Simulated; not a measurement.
Consider this model of amorphous In9Ga9Zn9O36H4.

```yaml
crystal:
  lattice:
    - [9.34170, 0.00000, 0.00000]
    - [0.00000, 9.34170, 0.00000]
    - [0.00000, 0.00000, 9.34170]
  atoms:
    - { symbol: In, position: [0.56018, 0.64878, 0.02871] }
    - { symbol: In, position: [0.33165, 0.87905, 0.56618] }
    - { symbol: In, position: [0.51088, 0.14897, 0.40340] }
    - { symbol: In, position: [0.41496, 0.31875, 0.09262] }
    - { symbol: In, position: [0.66665, 0.89474, 0.70717] }
    - { symbol: In, position: [0.24066, 0.93041, 0.23045] }
    - { symbol: In, position: [0.89169, 0.72286, 0.33787] }
    - { symbol: In, position: [0.07457, 0.46929, 0.47984] }
    - { symbol: In, position: [0.34167, 0.55312, 0.77970] }
    - { symbol: Ga, position: [0.64036, 0.57706, 0.63067] }
    - { symbol: Ga, position: [0.33464, 0.86266, 0.91430] }
    - { symbol: Ga, position: [0.18132, 0.60060, 0.13458] }
    - { symbol: Ga, position: [0.64492, 0.01032, 0.07085] }
    - { symbol: Ga, position: [0.98203, 0.47472, 0.85779] }
    - { symbol: Ga, position: [0.03760, 0.77127, 0.70040] }
    - { symbol: Ga, position: [0.47273, 0.16514, 0.80046] }
    - { symbol: Ga, position: [0.01202, 0.04685, 0.50072] }
    - { symbol: Ga, position: [0.12962, 0.15238, 0.98187] }
    - { symbol: Zn, position: [0.96983, 0.36788, 0.16453] }
    - { symbol: Zn, position: [0.79393, 0.28673, 0.58330] }
    - { symbol: Zn, position: [0.69404, 0.47158, 0.31707] }
    - { symbol: Zn, position: [0.68666, 0.35082, 0.87532] }
    - { symbol: Zn, position: [0.57893, 0.82707, 0.34936] }
    - { symbol: Zn, position: [0.91527, 0.79929, 0.02424] }
    - { symbol: Zn, position: [0.40013, 0.56115, 0.37899] }
    - { symbol: Zn, position: [0.86085, 0.07004, 0.81319] }
    - { symbol: Zn, position: [0.16559, 0.25036, 0.70171] }
    - { symbol: O, position: [0.67800, 0.18785, 0.73627] }
    - { symbol: O, position: [0.50025, 0.87069, 0.04407] }
    - { symbol: O, position: [0.02734, 0.69053, 0.51974] }
    - { symbol: O, position: [0.53516, 0.95536, 0.51823] }
    - { symbol: O, position: [0.19422, 0.00163, 0.44040] }
    - { symbol: O, position: [0.68500, 0.66309, 0.44757] }
    - { symbol: O, position: [0.18619, 0.96153, 0.00730] }
    - { symbol: O, position: [0.90653, 0.48341, 0.32424] }
    - { symbol: O, position: [0.66941, 0.29721, 0.42176] }
    - { symbol: O, position: [0.38343, 0.23417, 0.61695] }
    - { symbol: O, position: [0.76470, 0.68348, 0.13104] }
    - { symbol: O, position: [0.13798, 0.46348, 0.70894] }
    - { symbol: O, position: [0.99800, 0.23292, 0.85360] }
    - { symbol: O, position: [0.01551, 0.97091, 0.68888] }
    - { symbol: O, position: [0.83063, 0.98735, 0.00364] }
    - { symbol: O, position: [0.57048, 0.17962, 0.99266] }
    - { symbol: O, position: [0.55818, 0.69072, 0.77829] }
    - { symbol: O, position: [0.37112, 0.77487, 0.35150] }
    - { symbol: O, position: [0.65152, 0.00825, 0.26752] }
    - { symbol: O, position: [0.51715, 0.49557, 0.20649] }
    - { symbol: O, position: [0.22058, 0.48614, 0.30136] }
    - { symbol: O, position: [0.31768, 0.66740, 0.99652] }
    - { symbol: O, position: [0.06947, 0.76058, 0.18709] }
    - { symbol: O, position: [0.24276, 0.76246, 0.73512] }
    - { symbol: O, position: [0.10691, 0.45495, 0.02286] }
    - { symbol: O, position: [0.82591, 0.43327, 0.01027] }
    - { symbol: O, position: [0.29495, 0.23493, 0.89806] }
    - { symbol: O, position: [0.88513, 0.95209, 0.38175] }
    - { symbol: O, position: [0.42142, 0.97524, 0.77228] }
    - { symbol: O, position: [0.79337, 0.46569, 0.70459] }
    - { symbol: O, position: [0.96336, 0.68042, 0.85764] }
    - { symbol: O, position: [0.07447, 0.18477, 0.17714] }
    - { symbol: O, position: [0.45293, 0.50476, 0.57746] }
    - { symbol: O, position: [0.49888, 0.44696, 0.91167] }
    - { symbol: O, position: [0.35324, 0.15511, 0.24092] }
    - { symbol: O, position: [0.00452, 0.24446, 0.53859] }
    - { symbol: H, position: [0.16624, 0.20423, 0.22902] }
    - { symbol: H, position: [0.79540, 0.99721, 0.33304] }
    - { symbol: H, position: [0.80343, 0.53147, 0.05428] }
    - { symbol: H, position: [0.41398, 0.33752, 0.59841] }
```

The numbers are results of PBE, scalar-relativistic without spin-orbit coupling (plane waves to 420 eV, PAW), not measurements. Neutral PBE cell, which sets geometry, pressure and energy: sampling: a 2×2×2 Γ-centred mesh; Fermi-Dirac width 0.02 eV; no spin polarisation. The usual formal charges leave 4 electrons over, so the level spacing at the Fermi energy parts defect or band states and needn't be the band gap.

The cell was made by melting and quenching with the CHGNet potential and then relaxed with DFT. O atoms were pushed apart under 1.9 Å during the dynamics, to hinder bonds among them. The hot cell started wider than the set density and was brought back towards it in steps. It is the lowest in DFT energy of 2 quenches. It is a model cell: composition and starting density were chosen by hand, and all elements were melted together. No dispersion term was used. Its density started from a set value of 5.76 and ended at 5.76 g/cm³. The quench (nominally 350 K/ps over its main leg) was far faster than any real one, so the model tends to hold more defects than a real film. One small periodic cell is one sample of the glass; other quenches scatter about these values. The volume was held where the preparation left it.

Q: Give the pressure, the energy against reference phases and the spacing of the highest filled and lowest empty levels.

A: 
- Pressure on a 2×2×2 Γ-centred mesh: 3.14 GPa
- Largest force and stress component on that mesh (the relaxation ran on the zone centre alone): 0.22 eV/Å and 4.7 GPa
- Energy relative to spinel ZnGa2O4 + bixbyite In2O3 + wurtzite ZnO + H2 gas (lowest mix at this level among the phases computed, not always the ambient ones): 0.158 eV/atom
- Level spacing at the Fermi energy on a 2×2×2 Γ-centred mesh (PBE): within the smearing (under twice its width)

Q: At PBE and the zone centre, how localised are the states just below and above the Fermi level (participation number: the atoms over which a state spreads)?

A: The highest filled state is spread over 11.7 atoms' worth, largest on In5, with weights by element (charge in smoothed Voronoi cells) O 0.49, In 0.35, Zn 0.10. The lowest empty state is spread over 23.7 atoms' worth, largest on In8, with weights by element (charge in smoothed Voronoi cells) O 0.53, In 0.33, Ga 0.07.

The spare electrons fill defect levels or the bottom of the conduction band, and the levels at the Fermi energy are partly filled.

Cut-offs for bonds: In-In 3.12 Å, In-Ga 2.90 Å, In-Zn 2.90 Å, In-O 2.60 Å, In-H 2.08 Å, Ga-Ga 2.68 Å, Ga-Zn 2.68 Å, Ga-O 2.44 Å, Ga-H 1.84 Å, Zn-Zn 2.68 Å, Zn-O 2.40 Å, Zn-H 1.84 Å, O-O 1.58 Å, O-H 1.16 Å, H-H 0.90 Å. Two cations that share two anions don't count as bonded, nor two that share one unless they lie closer than In-In 3.04 Å, In-Ga 2.82 Å, In-Zn 2.82 Å, Ga-Ga 2.61 Å, Ga-Zn 2.61 Å, Zn-Zn 2.61 Å.
